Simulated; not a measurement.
# MgO, response to strain

Base system: MgO in the rock salt structure (space group Fm-3m, No. 225; a = 4.214 Å). Axes: x, y, z lie along the cube axes.

Strains are applied to the cell and any free atomic positions relax; under biaxial strain the out-of-plane vector relaxes too.

Calculations: PBEsol (PAW; 420 eV plane waves; no SOC).

Candidates:
(a) biaxial strain −1.67 %, plane normal [111], relaxed out of plane
(b) biaxial strain −2.50 %, plane normal [111], relaxed out of plane
(c) biaxial strain +1.25 %, plane normal [111], relaxed out of plane

Notes on the quantities. in-plane stress: mean in-plane stress (compression positive).

### Question
Order them by in-plane stress, highest first.

### Answer
(b) biaxial strain −2.50 %, plane normal [111], relaxed out of plane (+10.8 GPa), (a) biaxial strain −1.67 %, plane normal [111], relaxed out of plane (+7.0 GPa), (c) biaxial strain +1.25 %, plane normal [111], relaxed out of plane (-4.6 GPa)

Stability against distortions was not tested.
